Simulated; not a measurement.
## SnO₂ (Pbcn, No. 60, 36 atoms in the cell; start mp-555487; a measured phase of this formula has another space group)

The numbers are results of PBEsol (plane waves, PAW), not measurements.

Numerical settings: plane-wave cutoff 520 eV, 6×6×2 k mesh (along the axes of the cell as run), Fermi–Dirac smearing 0.01 eV, scalar-relativistic PAW data made under PBE.

Cell (relaxed at this level):

SnO2 is modelled in the orthorhombic space group Pbcn (No. 60), Pearson symbol oP36. Conventional cell: a = 4.7279 Å, b = 5.7715 Å, c = 15.9461 Å, α = β = γ = 90.00°. Sn1 on 8d is surrounded by 6 O at 2.066–2.077 Å (octahedral). Sn2 on 4c has 6 O at 2.037–2.103 Å (octahedral). O1 on 8d has 3 Sn at 2.066–2.076 Å (trigonal planar). O2 on 8d is surrounded by 3 Sn at 2.037–2.103 Å (trigonal planar). O3 on 8d has 3 Sn at 2.066–2.071 Å (trigonal planar). (Neighbours: up to the widest gap in distance over summed covalent radii, below 1.35, at either atom; cation-cation and far metal-metal contacts left out.)

For SnO₂ (Pbcn, No. 60, 36 atoms in the cell; start mp-555487; a measured phase of this formula has another space group), the band gap is 1.15 eV.

Spin–orbit coupling is not included.

It cost about 8 core-minutes (a rough figure) of CPU time.

A start named mp-… is a Materials Project structure, which need not be a measured phase.
